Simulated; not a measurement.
Defect migration in hcp Ru: interstitial H, neutral cell. The step: H moves alone to another site; the atom moves 2.14 Å along (0.00, 0.00, 0.50) of the unit cell; the moving atom starts with neighbours 6 Ru at 1.94 Å and ends with 6 Ru at 1.94 Å. A PBE band (plane-wave PAW, a 3×3×3 k-point mesh shifted by half a step along c, 36 host sites, 27 SCF runs with any check of the saddle's order, static, no finite-size correction) gives a forward barrier of 0.53 eV. The saddle point's order was not checked, and it lies on a symmetry element of the cell, where a band can be held. Sites that were not tried may lie lower.

Single points at the band's start and saddle point can refine it. Rough cost of one point, in units of the band's mean SCF on the same machine:

```json
[
 {"Level": "PBE, a 4×4×4 k-point mesh shifted by half a step along c", "Cost of one point": "about 2"},
 {"Level": "r2SCAN at 500 eV, a 3×3×3 k-point mesh shifted by half a step along c", "Cost of one point": "about 2"}
]
```

### Question
Which of these move the barrier by more than 0.1 eV, and how far does each move it?

### Answer
Not one does. PBE, a 4×4×4 k-point mesh shifted by half a step along c: +0.02 eV; r2SCAN at 500 eV, a 3×3×3 k-point mesh shifted by half a step along c: -0.03 eV. Each functional is compared with PBE at the same k-points.

The program is a first-principles code.
